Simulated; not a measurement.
(GaP)6/(InP)4 zinc blende (110) superlattice on GaP

A (110) superlattice of 6 layers of GaP and 4 of InP (both in the zinc blende type), in-plane lattice that of GaP; the cell holds Ga6P10In4.

These are PBE (plane waves to 420 eV, PAW) values and carry that method's errors. No spin–orbit coupling; PBE gaps are too small against experiment. Its k-point mesh 6×5×1, Fermi–Dirac width 0.01 eV.

The period is 20.63 Å and the in-plane lattice vector is 3.894 Å. The strain of bulk InP held on this lattice, in plane and along the normal is -7.59 and -7.62 %, then +6.60 %. The PBE gap of the superlattice over the mesh and listed points off it is 0.67 eV.

```
CELL_PARAMETERS angstrom
      3.89389     0.00000     0.00000
      0.00000     5.50491     0.00000
      0.00000     0.00000    20.62587
ATOMIC_POSITIONS crystal
  Ga 0.00000 0.99454 0.00120
  P  0.50000 0.23828 0.00280
  Ga 0.50000 0.49193 0.09595
  P  0.00000 0.74014 0.09475
  Ga 0.00000 0.99112 0.18917
  P  0.50000 0.24094 0.19008
  Ga 0.50000 0.49112 0.28453
  P  0.00000 0.74094 0.28361
  Ga 0.00000 0.99193 0.37775
  P  0.50000 0.24014 0.37894
  Ga 0.50000 0.49454 0.47249
  P  0.00000 0.73828 0.47089
  In 0.00000 0.99490 0.57396
  P  0.50000 0.27923 0.57197
  In 0.50000 0.49841 0.68115
  P  0.00000 0.78050 0.68337
  In 0.00000 0.99841 0.79254
  P  0.50000 0.28050 0.79032
  In 0.50000 0.49490 0.89973
  P  0.00000 0.77923 0.90172
```
